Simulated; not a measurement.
## BaCd₂P₂ (P-3m1, No. 164, 5 atoms in the cell; start mp-8279)

All values below come from HSE06+SOC (plane waves, PAW).

Run with plane-wave cutoff 460 eV, 6×6×4 k mesh (along the axes of the cell as run), Fermi–Dirac smearing 0.01 eV, PAW data made under PBE.

Cell (relaxed with PBEsol):

```
CELL_PARAMETERS angstrom
      4.36801     0.00000     0.00000
     -2.18401     3.78281     0.00000
      0.00000     0.00000     7.46771
ATOMIC_POSITIONS crystal
  Ba 0.00000 0.00000 0.00000
  Cd 0.66667 0.33333 0.36863
  Cd 0.33333 0.66667 0.63137
  P  0.66667 0.33333 0.73481
  P  0.33333 0.66667 0.26519
```

| Property | Value |
|---|---|
| band gap | 1.58 eV (on the SCF k mesh) (indirect) |
| smallest direct gap on the k points sampled | 1.62 eV |

Note: cell and atoms aren't relaxed at this level (pressure 2.4 GPa).

The computed numbers hold no vibrational or temperature effects.

It cost very roughly 26 core-minutes of CPU time.

A start named mp-… is a Materials Project structure, which need not be a measured phase.
